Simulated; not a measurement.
# Several settings converged on Zr₂Cu (I4/mmm, 3 atoms in the cell)

```
Zr2Cu
1.0
   -1.60600     1.60600     5.57231
    1.60600    -1.60600     5.57231
    1.60600     1.60600    -5.57231
Zr Cu
2 1
Direct
  0.34627   0.34627   0.00000
  0.65373   0.65373   0.00000
  0.00000   0.00000   0.00000
```

Base method: LDA (PW92), default PAW files made with PBE (plane waves).

Base settings: basis.ecutwfc = 420 eV; kpoints.mp_grid.grid = 12 12 12; hamiltonian.xc = lda; hamiltonian.pseudopotentials = {kind: paw} (the program's default PAW files); scf.occupations.method = fermi_dirac; scf.occupations.width = 0.1 eV.

Core times come from one kind of shared machine, to one figure; runs under 30 s give none.

**Zone-centre phonons against the mesh**

In this ladder: phonons.method = dfpt.

Frequencies are those of the unrelaxed cell, without the LO-TO term of polar crystals.

Only quantities that move along the ladder and can be compared are tabulated.

```tsv
kpoints.mp_grid.grid	highest zone-centre frequency (cm⁻¹)	lowest optical frequency (cm⁻¹)	core time / last (rough)
4 4 4	189.3	129.1	0.09
6 6 6	197.1	117.1	0.2
9 9 9	201.6	115.5	0.5
11 11 11	200.9	115.8	1
```

Coarsest kpoints.mp_grid.grid that holds the highest zone-centre frequency within 2 cm⁻¹ of the last step, with all finer ones: 9 9 9; the step before is off by 3.8 cm⁻¹.

Coarsest kpoints.mp_grid.grid that holds the lowest optical frequency within 10 cm⁻¹ of the last step, with all finer ones: 6 6 6, at about 0.2 of the last step's time; the step before is off by 13 cm⁻¹.

**The force threshold of a relaxation**

On Zr2Cu (I4mm, 3 atoms in the cell): one atom moved by 0.15 angstrom.

In this ladder: relax = atoms.

The mesh stays at the base's, so the ladder's end is converged at best in this setting alone.

Only quantities that move along the ladder and can be compared are tabulated.

```tsv
relax.f_tol	free energy less the last step's (meV/atom)	largest force left (eV/Å)	relaxation steps	core time / last (rough)
0.2 eV/Å	1.17	0.1300	3	0.5
0.05 eV/Å	0.00	0.0027	5	0.7
0.02 eV/Å	0.00	0.0027	6	0.9
0.001 eV/Å	0.00	0.0000	7	1
```

Coarsest relax.f_tol that holds the largest force left within 0.02 eV/Å of the last step, with all finer ones: 0.05 eV/Å; the step before is off by 0.13 eV/Å.

Coarsest relax.f_tol that holds the free energy within 0.1 meV/atom of the last step, with all finer ones: 0.05 eV/Å; the step before is off by 1.2 meV/atom.

On the base run: the starting cell comes from a database of computed structures (which also holds hypothetical and non-ambient phases and stackings), without a prior relaxation at this level. Its lattice was rescaled by up to half a per cent. Spin polarisation is off. In the base run, with a pressure of about -6 GPa the cell is away from its equilibrium volume at this level.

Keys are those of the program.
